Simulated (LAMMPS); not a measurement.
MD of Si (diamond structure) with 50 % of Si sites Ge at zero pressure over temperature, 1728 atoms; each row names its start.

Model: classical MD, pair style tersoff, file SiCGe.tersoff (SiCGe.tersoff-Si(D)-Ge) (LAMMPS).

```tsv
T (K), start	state	volume	enthalpy	first peak of g(r), Ge-Si	coordination number of Ge by Si
300, crystal	crystal; no diffusion seen in 30 ps	21.4184 ± 0.0004 Å³/atom	-4.1545 ± 0.0001 eV/atom	2.41 Å, height 8.5	2.00 (counted to 3.14 Å)
1010, crystal	crystal; no diffusion seen in 30 ps	21.7643 ± 0.0008 Å³/atom	-3.9640 ± 0.0003 eV/atom	2.41 Å, height 5.1	2.02 (counted to 3.06 Å)
1380, melt	slow or partial motion within 60 ps, no clear phase	21.12 ± 0.08 Å³/atom	-3.548 ± 0.004 eV/atom	2.44 Å, height 3.4	2.14 (counted to 2.94 Å)
1670, melt	slow or partial motion within 60 ps, no clear phase	21.64 ± 0.06 Å³/atom	-3.473 ± 0.005 eV/atom	2.43 Å, height 3.2	2.09 (counted to 2.94 Å)
```

Caution (rows 300, crystal; 1010, crystal): the random arrangement on this lattice is imposed, and need not be a phase that exists in equilibrium.

Caution (row 1010, crystal): a run this short can hold a crystal over, or a liquid under, the potential's own melting point, which these runs don't give.

Caution (rows 1380, melt; 1670, melt): enthalpy drifts during the constant-pressure average: a transition or slow ageing; fluctuation values are void.

States go by the mean squared displacement: a species diffuses where it passes 1.5 Å², still rises and gives D over 1e-6 cm²/s; a crystal has left its structure where atoms lie 0.35 Å off their sites on average or a cubic box changes its shape by 3 %, or the axial ratios of another lie 8 % off the starting cell's, which the potential's own relaxation can also do.

The ± values are statistical; the model's systematic error is not in them.
